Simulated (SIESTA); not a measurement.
Input and output of a self-consistent single point for SiC (P6_3mc, 8 atoms in the cell) (SIESTA).

Computed with LDA PW92, numerical atomic orbitals DZP, PseudoDojo LDA standard norm-conserving potentials (rewritten from UPF to PSML) in SIESTA.

```
CELL_PARAMETERS angstrom
      3.02814     0.00000     0.00000
     -1.51407     2.62245     0.00000
      0.00000     0.00000     9.91336
ATOMIC_POSITIONS crystal
  Si 0.00000 0.00000 0.00000
  Si 0.00000 0.00000 0.50000
  Si 0.66667 0.33333 0.75018
  Si 0.33333 0.66667 0.25018
  C  0.00000 0.00000 0.81216
  C  0.00000 0.00000 0.31216
  C  0.66667 0.33333 0.56329
  C  0.33333 0.66667 0.06329
```

Reference input (self-consistent single point, DFT, GGA PBE, numerical atomic orbitals DZP, PseudoDojo PBE standard norm-conserving potentials (rewritten from UPF to PSML)): XC.functional = GGA; XC.authors = PBE; potentials = PseudoDojo PBE standard; PAO.BasisSize = DZP; PAO.EnergyShift = 0.01 Ry; MeshCutoff = 350 Ry; kgrid.MonkhorstPack = 12 12 4; OccupationFunction = MP; OccupationMPOrder = 0; ElectronicTemperature = 2320.9 K; MaxSCFIterations = 150; SCF.Mixer.Method = Pulay. This run's input differs from it in these lines:

```diff
@@ -1,2 +1,2 @@
-# files in the folder: Si.psml C.psml (PseudoDojo PBE standard)
+# files in the folder: Si.psml C.psml (PseudoDojo LDA standard)
 SystemName  SiC
@@ -28,4 +28,4 @@
 
-XC.functional                GGA
-XC.authors                   PBE
+XC.functional                LDA
+XC.authors                   PW92
 PAO.BasisSize                DZP
```

Output, abridged:

```
        iscf     Eharris(eV)        E_KS(eV)     FreeEng(eV)     dDmax    Ef(eV) dHmax(eV)
   scf:    1    -1077.443390    -1114.474357    -1114.474357  1.863235 -5.300253  5.840269
   scf:    2    -1123.642878    -1119.504500    -1119.504500  0.087701 -6.215527  3.131364
   scf:    3    -1122.277419    -1121.469207    -1121.469207  0.099763 -5.081949  0.139852
   scf:    4    -1121.477950    -1121.473972    -1121.473972  0.008156 -5.049644  0.060124
   scf:    5    -1121.475959    -1121.475313    -1121.475313  0.003534 -5.053725  0.031601
   scf:    6    -1121.476102    -1121.475742    -1121.475742  0.003351 -5.040288  0.004725
   scf:    7    -1121.475753    -1121.475748    -1121.475748  0.000528 -5.040485  0.003542
   scf:    8    -1121.475753    -1121.475751    -1121.475751  0.000667 -5.041422  0.000278
   scf:    9    -1121.475751    -1121.475751    -1121.475751  0.000032 -5.041353  0.000123
SCF Convergence by DM+H criterion
max |DM_out - DM_in|         :     0.0000318802
max |H_out - H_in|      (eV) :     0.0001230516
SCF cycle converged after 9 iterations

Using DM_out to compute the final energy and forces

siesta: E_KS(eV) =            -1121.4758

siesta: E_KS - E_eggbox =     -1121.4758

siesta: Atomic forces (eV/Ang):
     1   -0.000028    0.000017    0.075195
     2    0.000028   -0.000017    0.075195
     3   -0.000030    0.000018    0.028882
     4    0.000030   -0.000018    0.028882
     5    0.000028   -0.000017    0.255105
     6   -0.000028    0.000017    0.255105
     7   -0.000025    0.000016   -0.358807
     8    0.000025   -0.000016   -0.358807
   Tot    0.000000    0.000000    0.000747
   Max    0.358807
   Res    0.129199    sqrt( Sum f_i^2 / 3N )
   Max    0.358807    constrained

   [... lines left out ...]
siesta: FreeEng =     -1121.475751
   [... lines left out ...]
siesta:    -0.051699    0.000001   -0.000000
siesta:     0.000001   -0.051698   -0.000000
siesta:    -0.000000   -0.000000   -0.056750

siesta: Cell volume =         78.723357 Ang**3

siesta: Pressure (static):
siesta:                Solid            Molecule  Units
siesta:           0.00058141          0.00052281  Ry/Bohr**3
siesta:           0.05338248          0.04800239  eV/Ang**3
siesta:          85.52816065         76.90831505  kBar
```

The run converged in 9 iterations. Against the reference run the pressure goes from 17.60 to 8.55 GPa, the largest force hardly changes (0.358 to 0.359 eV/Å) and the gap on the mesh goes from 2.199 to 2.162 eV.

The starting cell was generated: these elements placed on a structure prototype, without a prior relaxation; the structure is that of the known 4H polytype of SiC. Its lattice was rescaled by a random factor within 2.5 % of one. Values carry the incompleteness of an atom-centred basis. With a pressure of about 9 GPa the cell is away from its equilibrium volume at this level.

Cost on one core of a shared machine: roughly 60 s.
